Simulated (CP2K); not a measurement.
## How a calculation on Ta3W (P1, 4 atoms in the cell) responds to its settings

```
Ta3W
1.0
    4.62048     0.00000     0.00000
    2.31024     4.00146     0.00000
    2.31024     1.33382     3.77261
Ta W
3 1
Direct
  0.23469   0.25061   0.26830
  0.75813   0.76262   0.73202
  0.49164   0.50592   0.50210
  0.01554   0.98086   0.99758
```

Base run A: PBEsol, GPW, DZVP-MOLOPT-SR-GTH basis, GTH-PBE potentials (GTH_POTENTIALS) run with CP2K, self-consistent single point.

Its settings: CUTOFF = 500 Ry; REL_CUTOFF = 40 Ry; SMEAR/METHOD = FERMI_DIRAC; ELECTRONIC_TEMPERATURE = 1160.45 K; KPOINTS/SCHEME = MACDONALD 5 5 5 0.1 0.1 0.1; XC_FUNCTIONAL = PBE:PBESOL; Ta/BASIS_SET = DZVP-MOLOPT-SR-GTH-q13; Ta/POTENTIAL = GTH-PBE-q13; W/BASIS_SET = DZVP-MOLOPT-SR-GTH-q14; W/POTENTIAL = GTH-PBE-q14; METHOD = GPW; EPS_DEFAULT = 1e-10; NGRIDS = 5; SCF_GUESS = ATOMIC; EPS_SCF = 1e-06; MAX_SCF = 100; ADDED_MOS = 9; MIXING/METHOD = BROYDEN_MIXING; MIXING/ALPHA = 0.3; MIXING/NBUFFER = 12.

The starting cell comes from a database of computed structures (which also holds hypothetical and non-ambient phases and stackings), without a prior relaxation at this level. Its atoms were displaced at random from the sites of space group no. 225. Spin polarisation is off. Values carry the incompleteness of an atom-centred basis. The potentials were made for another functional than the one used. In the base run, with a pressure of about -3 GPa the cell is away from its equilibrium volume at this level. In the base run, forces exceed 1 eV/Å.

ΔF is the free energy per atom less that of run A. 

Runs (KPOINTS/SCHEME, then GAMMA_CENTERED; all else as in run A):
- B: MONKHORST-PACK 3 3 3, default
- C: MACDONALD 3 3 3 0.1666666667 0.1666666667 0.1666666667, default
- D: MONKHORST-PACK 4 4 4, T
- E: MONKHORST-PACK 4 4 4, default
- F: MONKHORST-PACK 5 5 5, default
- G: MONKHORST-PACK 6 6 6, T
- H: MACDONALD 5 5 5 0 0 0.1, default

| run | ΔF (meV/atom) | pressure (GPa) | largest force (eV/Å) | k-points |
|---|---|---|---|---|
| A | 0.00 | -3.48 | 1.199 | 63 |
| B | 15.6 | -3.61 | 1.537 | 14 |
| C | -1.79 | -3.85 | 1.322 | 27 |
| D | -1.40 | -2.77 | 0.973 | 36 |
| E | -4.2 | -3.58 | 1.199 | 32 |
| F | 4.5 | -2.91 | 1.170 | 63 |
| G | -4.1 | -3.56 | 1.262 | 112 |
| H | -1.24 | -3.61 | 1.214 | 63 |

Run F against A: The free energy rises by 4.5 meV/atom, the pressure goes from -3.48 to -2.91 GPa and the largest force goes from 1.199 to 1.170 eV/Å.

Run H against A: The free energy drops by 1.2 meV/atom, the pressure goes from -3.48 to -3.61 GPa and the largest force goes from 1.199 to 1.214 eV/Å.
